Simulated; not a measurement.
System: Al-vacancy pair (Al on one host Ir site, one Ir site vacant) in fcc Ir (neutral cell). The step: direct exchange of Al with the vacancy (Al-vacancy distance between ideal sites 2.74 Å throughout); the atom moves 2.51 Å along (0.00, 0.46, 0.46) of the unit cell; the moving atom starts with neighbours 4 Ir at 2.69, 2 Ir at 2.76, 4 Ir at 2.81, Ir at 2.83 Å and ends with 4 Ir at 2.69, 2 Ir at 2.76, 4 Ir at 2.81, Ir at 2.83 Å. A PBE band (plane-wave PAW, a 2×2×2 k-point mesh shifted by half a step, 32 host sites, 22 SCF runs with any check of the saddle's order, static, no finite-size correction) gives a forward barrier of 0.62 eV. The saddle point's order was not checked, and it lies on a symmetry element of the cell, where a band can be held. Forms of the defect that were not tried may lie lower. The start lies 0.067 eV above the lowest site run (PBE).

Single points at the band's start and saddle point can refine it. Rough cost of one point, in units of the band's mean SCF on the same machine:

| Level | Cost of one point |
|---|---|
| PBE, a 4×4×4 k-point mesh shifted by half a step | about 9 |
| r2SCAN at 500 eV, a 2×2×2 k-point mesh shifted by half a step | about 4 |

**Question.** Which of these move the barrier by more than 0.1 eV, and how far does each move it?

**Answer.** Not one does. PBE, a 4×4×4 k-point mesh shifted by half a step: +0.01 eV; r2SCAN at 500 eV, a 2×2×2 k-point mesh shifted by half a step: -0.06 eV. Each functional is compared with PBE at the same k-points.

The program is an electronic-structure code.
